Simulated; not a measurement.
Consider this model of amorphous Si22O46H2 on bcc W (110). The frame is taken from a snapshot of dynamics held at 1485 K (mean kinetic temperature of the stretch 1499 K), run with the CHGNet potential and a short-range wall. O atoms were pushed apart under 1.9 Å during the dynamics, to hinder bonds among them. The film was packed at a set density and make-up, and crystal atoms are held in the hot stages. The stretch lasted under a few ps.

```xyz
118
Lattice="9.5529 0.0000 0.0000 0.0000 9.0065 0.0000 0.0000 0.0000 21.6640" Properties=species:S:1:pos:R:3 pbc="T T T"
W      9.5157     8.5998     0.1105
W      1.5302     2.1564     0.3020
W      0.0468     4.3251     0.3483
W      1.7732     6.5072     0.4175
W      3.1608     8.9212     0.0548
W      4.7277     1.9241     0.5427
W      3.3453     4.2727     0.5988
W      4.6060     6.6153     0.0808
W      6.4194     0.0433     0.2257
W      8.0108     2.0186     0.2856
W      6.0899     4.3645     0.4020
W      7.7472     6.6594     0.3153
W      1.5921     0.0000     2.5516
W      0.0000     2.2516     2.5516
W      1.5921     4.5033     2.5516
W      0.0000     6.7549     2.5516
W      4.7764     0.0000     2.5516
W      3.1843     2.2516     2.5516
W      4.7764     4.5033     2.5516
W      3.1843     6.7549     2.5516
W      7.9607     0.0000     2.5516
W      6.3686     2.2516     2.5516
W      7.9607     4.5033     2.5516
W      6.3686     6.7549     2.5516
W      0.0000     0.0000     4.8033
W      1.5921     2.2516     4.8033
W      0.0000     4.5033     4.8033
W      1.5921     6.7549     4.8033
W      3.1843     0.0000     4.8033
W      4.7764     2.2516     4.8033
W      3.1843     4.5033     4.8033
W      4.7764     6.7549     4.8033
W      6.3686     0.0000     4.8033
W      7.9607     2.2516     4.8033
W      6.3686     4.5033     4.8033
W      7.9607     6.7549     4.8033
W      1.7265     8.9801     6.9875
W      0.2405     2.3314     7.0007
W      1.7593     4.6396     7.0631
W      9.2316     6.6307     7.0761
W      4.7555     0.0137     6.9992
W      3.1245     2.1428     7.1195
W      4.8575     4.4991     6.7811
W      3.5977     6.6005     7.3404
W      7.8662     8.9452     6.9924
W      6.3088     2.2781     6.8916
W      7.7909     4.5531     7.2448
W      6.3688     6.7584     7.6268
Si     0.8799     6.7164    14.2061
Si     0.0692     0.2571    19.2441
Si     3.4410     1.7522    15.9724
Si     0.1588     7.6275    16.9109
Si     8.0808     6.8001    12.4037
Si     1.7941     1.3004     9.2107
Si     3.7727     3.1415    11.1696
Si     3.3342     6.2231    12.4060
Si     7.5523     0.6040    17.1754
Si     5.4499     7.5721    13.8028
Si     8.4707     2.0929    13.0889
Si     0.4452     3.4657    19.8271
Si     7.9014     5.6047     9.8733
Si     7.9573     5.1761    17.8024
Si     2.8676     3.9545    18.0355
Si     5.2494     1.4604    13.3587
Si     9.1396     0.2112    10.9067
Si     8.6685     2.8658    10.3276
Si     1.2994     3.8547    15.6341
Si     5.1518     6.1416    18.6545
Si     4.8659     8.3203    16.6332
Si     8.2358     3.3160    15.8818
O      8.8394     2.7445    14.3915
O      8.2122     1.0230    18.5731
O      9.1774     0.6829    12.5593
O      5.1643     8.9450    12.8800
O      8.4077     8.5746    16.3481
O      2.1839     4.7642    16.7711
O      8.0567     5.5011    11.4769
O      2.3523     2.5538    15.2472
O      3.5029     0.1018    16.4150
O      7.7468     3.8745     9.5228
O      6.6424     7.0034    13.0365
O      3.5548     2.5476    17.4702
O      6.4731     6.1663     9.5890
O      7.4137     1.9802    16.2819
O      4.5151     6.3054    13.5974
O      1.3637     7.4009    15.7680
O      6.8334     1.8527    13.0640
O      4.8825     7.2559    19.8909
O      0.3823     2.4509     9.2399
O      0.7445     1.7796    19.1756
O      4.7888     1.4625    14.9895
O      7.5033     4.6868    16.2789
O      2.4904     5.8075     8.6714
O      3.2903     4.7801    11.8198
O      0.0810     3.2754    16.5064
O      6.7811     6.1458    18.7101
O      8.7249     4.1326    18.8414
O      8.1949     1.3231    10.2280
O      2.6420     2.1431    10.5222
O      4.5802     6.8077    17.4155
O      5.6607     7.7867    15.3746
O      8.4322     7.6735    11.0969
O      2.0919     6.9452    13.2300
O      1.8755     4.2198    19.1563
O      4.0447     4.9566    18.8109
O      0.7590     5.0587    14.4844
O      4.3875     2.5079    12.5289
O      8.7512     3.1119    11.9064
O      5.9266     0.0980    17.5496
O      0.9996     0.1407    10.1216
O      1.0033     8.5226    18.0831
O      9.0014     6.2656    17.3351
O      9.1007     7.3156    13.5813
O      9.4392     6.0369     9.2195
O      3.7192     7.4525    11.2278
O      4.7521     3.3997     9.9569
H      5.0101     4.1807     9.3926
H      3.4902     7.2772    10.3036
```

Calculation: PBE, scalar-relativistic without spin-orbit coupling (plane waves to 420 eV, PAW). Sampling: a 2×2×1 Γ-centred mesh; Fermi-Dirac width 0.1 eV; no spin polarisation.

**Question.** What static pressure (without the ions' kinetic part) does the frame have on this sampling and cutoff?

**Answer.** -0.64 GPa

**Question.** Give the DFT forces beside those of the CHGNet potential, and the mean absolute difference of the components.

**Answer.** 
```tsv
atom	Fx	Fy	Fz	Fx CHGNet	Fy CHGNet	Fz CHGNet
W1	0.20	1.35	0.83	0.37	0.97	-0.12
W2	0.43	-1.39	0.33	0.00	-1.22	0.52
W3	-0.84	1.49	1.57	-0.87	1.14	1.05
W4	-1.82	1.17	-0.80	-1.07	0.95	-0.21
W5	-0.76	-0.13	2.65	-0.63	-0.30	2.07
W6	0.16	2.02	-3.15	0.04	0.79	-1.72
W7	-2.72	0.88	-3.32	-1.61	0.24	-1.95
W8	1.79	1.32	-0.45	0.95	1.22	1.11
W9	-0.07	-1.67	1.08	0.11	-1.54	0.93
W10	-0.23	0.81	0.87	-0.01	0.58	0.73
W11	2.51	0.43	-0.20	2.20	-0.04	-0.32
W12	1.33	-0.31	0.48	0.73	-0.14	1.04
W13	-0.02	-0.39	-1.14	-0.04	-0.21	-1.22
W14	-0.13	-0.81	-0.47	-0.08	-0.38	-0.49
W15	-0.32	-0.88	1.12	-0.43	-0.17	0.50
W16	-0.19	-0.25	-0.81	-0.17	-0.02	-0.58
W17	-0.10	-1.17	-0.33	-0.15	-0.82	-0.65
W18	-1.10	-1.51	1.64	-0.81	-0.82	0.68
W19	0.85	0.12	1.81	0.66	0.24	1.61
W20	0.23	0.13	0.22	0.34	0.52	0.14
W21	0.05	-0.45	-0.53	0.18	-0.27	-0.75
W22	0.83	-0.64	0.51	0.68	-0.21	0.16
W23	-0.16	-0.24	-0.21	-0.10	-0.07	-0.59
W24	-0.40	-0.13	-0.74	-0.28	0.20	-0.76
W25	-0.18	-0.29	0.53	-0.04	-0.17	0.46
W26	0.36	0.25	0.08	0.11	0.11	0.12
W27	-0.30	0.16	0.62	-0.19	0.14	0.86
W28	-0.24	-0.12	1.04	0.08	-0.05	1.08
W29	0.21	-0.57	0.43	0.12	-0.33	-0.05
W30	-0.07	-0.23	-0.50	-0.35	-0.27	-0.27
W31	-0.62	0.33	0.17	-0.59	0.13	0.11
W32	0.72	0.60	0.20	0.41	0.30	0.62
W33	-0.02	-0.56	0.28	0.03	-0.21	0.19
W34	0.41	0.40	0.55	0.35	0.08	0.57
W35	1.07	0.57	-0.79	1.09	0.28	-0.44
W36	-0.55	-0.18	0.32	-0.52	-0.06	0.55
W37	-0.51	-0.23	-0.41	-0.88	-1.14	-0.49
W38	-2.42	-0.05	0.53	-1.28	-0.19	0.30
W39	-0.13	-1.08	0.59	-0.25	0.32	-0.52
W40	2.01	1.37	1.80	1.20	0.43	0.83
W41	1.15	-0.11	-0.18	0.53	-0.13	-0.13
W42	1.56	0.83	-1.22	0.56	0.65	-0.70
W43	-0.14	-0.91	1.46	0.01	-0.62	1.07
W44	-2.44	1.28	-0.97	-1.26	1.52	-1.31
W45	0.37	0.40	-0.69	0.45	0.10	-0.60
W46	0.36	-1.08	0.79	0.59	-0.79	0.07
W47	0.73	-1.75	-2.46	0.52	-0.79	-1.96
W48	-0.75	-0.37	0.14	0.09	0.35	-2.01
Si49	1.86	-1.05	3.60	1.58	-0.93	3.44
Si50	-0.38	1.80	0.91	-0.59	1.78	1.04
Si51	4.23	-3.07	2.60	4.24	-3.49	2.34
Si52	1.67	1.80	-0.98	1.51	1.50	-1.01
Si53	-0.40	1.35	0.34	-0.34	1.24	0.52
Si54	-0.68	2.18	3.13	-0.19	1.81	1.80
Si55	-1.88	2.03	1.30	-2.34	1.68	0.97
Si56	1.50	3.57	-0.20	1.64	3.69	0.26
Si57	-3.71	1.46	0.58	-3.85	1.49	0.49
Si58	-1.71	1.65	-0.18	-1.72	1.62	-0.25
Si59	-3.06	-4.07	-3.68	-3.00	-3.78	-3.37
Si60	0.68	-1.20	-4.38	0.64	-1.18	-2.69
Si61	4.00	-0.19	0.72	3.75	-0.52	-0.06
Si62	-0.39	1.17	2.79	-0.94	1.16	2.90
Si63	4.28	1.62	-2.46	4.64	1.38	-2.59
Si64	1.79	0.21	1.50	1.98	0.04	1.83
Si65	-0.89	-2.14	3.09	-1.15	-1.95	2.51
Si66	1.53	-2.32	-0.76	1.24	-1.91	-0.54
Si67	2.46	2.87	-0.24	2.04	2.69	-0.34
Si68	-0.82	-0.24	2.53	-0.37	-0.56	2.71
Si69	-0.20	-2.35	2.19	-0.20	-2.38	2.25
Si70	-2.63	-3.89	-2.50	-2.33	-3.26	-2.48
O71	0.74	2.81	3.81	0.77	2.65	3.49
O72	0.03	-1.82	0.66	-0.28	-1.77	0.41
O73	0.51	0.66	-0.68	0.49	0.56	-0.84
O74	-0.80	-1.10	1.13	-0.96	-1.09	1.00
O75	1.99	-1.79	-0.31	2.10	-1.88	-0.33
O76	-0.22	-1.45	-1.84	-0.17	-1.40	-1.72
O77	0.15	-2.33	1.35	0.23	-2.39	1.67
O78	-3.97	2.42	-2.32	-3.83	2.49	-2.25
O79	-2.01	1.66	0.12	-2.07	1.73	0.29
O80	-0.57	2.30	-1.21	-0.55	1.62	0.10
O81	4.17	-1.25	-1.41	4.37	-1.13	-1.47
O82	-0.11	0.18	-0.28	-0.18	0.25	-0.22
O83	-2.23	2.03	-2.34	-2.20	1.18	-0.58
O84	-0.75	0.24	0.52	-0.74	0.05	0.67
O85	-2.82	-0.88	-0.83	-3.09	-1.02	-0.87
O86	-2.89	-0.56	-1.79	-2.95	-0.50	-1.50
O87	-0.41	0.18	0.77	-0.54	0.16	0.64
O88	-0.41	-0.65	1.95	-0.22	-0.54	-0.09
O89	1.17	1.55	-0.52	0.67	2.02	-0.20
O90	1.55	3.42	2.09	1.50	2.77	1.53
O91	-0.24	2.06	-1.16	-0.18	2.30	-1.46
O92	-1.21	-0.42	0.39	-1.20	-0.41	0.23
O93	0.06	-0.32	-1.21	0.04	-0.74	0.37
O94	-0.34	-4.07	-1.63	-0.30	-3.80	-1.59
O95	3.57	0.17	2.10	3.51	0.18	2.13
O96	1.93	-3.04	-1.54	1.93	-2.91	-2.01
O97	-0.73	0.23	-0.31	-0.67	0.22	-0.55
O98	-2.28	-1.40	-0.29	-2.11	-1.29	0.27
O99	-0.42	-0.29	-0.48	0.31	0.20	0.23
O100	-1.14	4.00	-4.59	-1.11	4.08	-4.68
O101	0.83	0.06	-1.68	0.87	0.11	-1.75
O102	1.24	4.45	-1.77	1.19	4.58	-1.49
O103	0.67	-0.38	-1.44	0.71	-0.42	-1.53
O104	-4.82	-1.58	4.05	-5.03	-1.30	3.67
O105	1.11	-2.00	-0.32	0.76	-2.00	-0.63
O106	0.62	-1.77	1.35	0.62	-1.63	1.31
O107	-0.85	0.50	-0.89	-0.78	0.57	-0.81
O108	1.34	2.06	-1.86	1.31	1.96	-1.61
O109	2.61	1.18	-0.12	2.74	1.17	-0.15
O110	0.47	-0.56	0.01	0.17	-1.33	0.46
O111	-1.89	-1.45	-0.70	-1.52	-1.54	-0.52
O112	1.41	0.90	0.39	1.56	1.06	0.34
O113	-0.64	-1.28	0.04	-0.59	-1.23	0.04
O114	-2.49	-0.47	-1.41	-2.46	-0.28	-0.68
O115	-0.50	-1.69	1.33	-0.45	-1.78	1.35
O116	1.71	0.83	-1.58	1.84	0.92	-0.87
H117	-0.34	-0.62	1.24	-0.38	-0.59	0.96
H118	-0.15	-0.35	0.08	-0.16	-0.29	-0.02
```
(forces in eV/Å)
Mean absolute difference 0.284 eV/Å against an r.m.s. DFT component of 1.60 eV/Å.
